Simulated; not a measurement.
# How far PBE-D3(BJ) and PBEsol-D3(BJ) part for BaBrF, restacked from slices across the a axis and relaxed to P4/mmm

Take BaBrF in the PbFCl type structure (space group P4/nmm, No. 129; a = 4.4929 Å, c = 7.4951 Å; a model cell) as the base.

(Cell as relaxed with PBE-D3(BJ).)

Levels (PAW): PBE-D3(BJ) (420 eV, no spin-orbit coupling); PBEsol-D3(BJ) (420 eV, spin-orbit coupling left out).

Each level relaxes its own structure.

```csv
base,PBE-D3(BJ),PBEsol-D3(BJ)
volume per atom,25.22 Å³,23.62 Å³
lattice parameter a,4.493 Å,4.409 Å
band gap,4.81 eV,4.59 eV
```

Perturbation: slices one formula unit thick, cut across the a axis (not the natural layers stacked along c), are restacked with each slice shifted by half of the in-plane a vector from the last (start P4mm), and relaxed. At both levels this ends in a different, hypothetical structure: P4/mmm with three atoms a cell, Ba and F sharing flat planes and Br between them. The values below are for that structure, not for a slip of intact layers.

| quantity | PBE-D3(BJ) | PBEsol-D3(BJ) |
|---|---|---|
| band gap | 2.31 eV | 2.05 eV |
| gap character (in this cell's own zone, which can be folded) | indirect, X → Γ | indirect, X → Γ |
| shortest interatomic distance | 2.753 Å | 2.694 Å |
| energy relative to the base (σ→0) | +0.418 eV/atom | +0.465 eV/atom |

PBE-D3(BJ)'s band gap lies 0.26 eV above PBEsol-D3(BJ)'s; PBE-D3(BJ)'s shortest interatomic distance lies 0.059 Å above PBEsol-D3(BJ)'s (2.2 %); PBE-D3(BJ)'s energy relative to the base lies 0.0469 eV/atom below PBEsol-D3(BJ)'s; the two agree on the gap character. Neither level is exact; PBEsol-D3(BJ) is the comparison here, not a measurement.

Stability against distortions was not tested. Labels are those of the standard path for the cell's own space group.
